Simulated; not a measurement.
## rock-salt LiF (0 0 1) on silicon (0 0 1) (film strained to the substrate, started from cuts of the bulks and a machine-learned relaxation; metallic at this level, with no gap by band count; slabs Si12 and F12Li12, both on their formulas)

A periodic stack without vacuum, rock-salt LiF (0 0 1) on silicon (0 0 1) (film strained to the substrate, started from cuts of the bulks and a machine-learned relaxation; metallic at this level, with no gap by band count): substrate slab Si12, film F12Li12, surface cells [[1, 0], [1, 1]] and [[0, -1], [2, 1]], film strained by -4.9 and -4.9 %, outermost planes Si/Si and FLi/FLi as cut. The 1×1 silicon surface cell has no room for the dimers of a real Si (0 0 1) surface, so the silicon faces stay unreconstructed, with dangling bonds.

The start was prepared with a machine-learned potential, and the result is one local minimum, with the in-plane cell held and forces under 0.04 eV/Å; the film keeps its rock-salt layers.

Methods: PBE (plane waves to 420 eV, PAW); HSE06 (plane waves to 420 eV, PAW). Geometries and values that name no level are of the first. Spin–orbit coupling is left out; PBE gaps are too small against experiment. Its k-point mesh 6×6×1, Fermi–Dirac width 0.05 eV. HSE06 ran on meshes of its own (6×6×6, 4×4×4); its edges and gaps are taken over the mesh and over extra points off it, mostly where PBE has its edges.

* **interface area**: 15.0 Å²
* **period**: 32.05 Å
* **heights between the nearest atoms of the two slabs at the two interfaces**: 3.06 and 3.58 Å
* **valence offset, film less substrate (PBE)**: -3.03 eV
* **valence offset, film less substrate (HSE06 edges on the PBE line-up)**: -4.39 eV
* **conduction offset (HSE06 edges on the PBE line-up)**: +5.88 eV
* **spin-polarised check at this geometry**: falls back to no moment

```
LiFSi
1.0
    3.86727     0.00015     0.06908
    0.00011     3.86785    -0.01495
   -0.72738     0.52346    32.04447
Si F Li
12 12 12
Direct
  0.19041   0.97627   0.10064
  0.68908   0.17723   0.06487
  0.69322   0.47206   0.18696
  0.19158   0.47833   0.14421
  0.19632   0.96400   0.27225
  0.69466   0.96751   0.22966
  0.69978   0.45561   0.35741
  0.19811   0.45948   0.31482
  0.20321   0.94490   0.44287
  0.70152   0.95118   0.40011
  0.70668   0.23592   0.52124
  0.20520   0.44706   0.48641
  0.70849   0.95814   0.68536
  0.20848   0.45815   0.68522
  0.20584   0.96443   0.61945
  0.70572   0.46493   0.61670
  0.71324   0.94413   0.81890
  0.21322   0.44416   0.81869
  0.21099   0.95113   0.75212
  0.71098   0.45116   0.75192
  0.71802   0.93016   0.95317
  0.21779   0.43031   0.95206
  0.21560   0.93714   0.88562
  0.71561   0.43718   0.88548
  0.20850   0.95817   0.68488
  0.70855   0.45797   0.68607
  0.70585   0.96394   0.61906
  0.20591   0.46466   0.62106
  0.21328   0.94413   0.81897
  0.71330   0.44409   0.81930
  0.71103   0.95113   0.75224
  0.21105   0.45109   0.75263
  0.21798   0.93033   0.95055
  0.71785   0.43044   0.95186
  0.71564   0.93721   0.88578
  0.21569   0.43708   0.88657
```
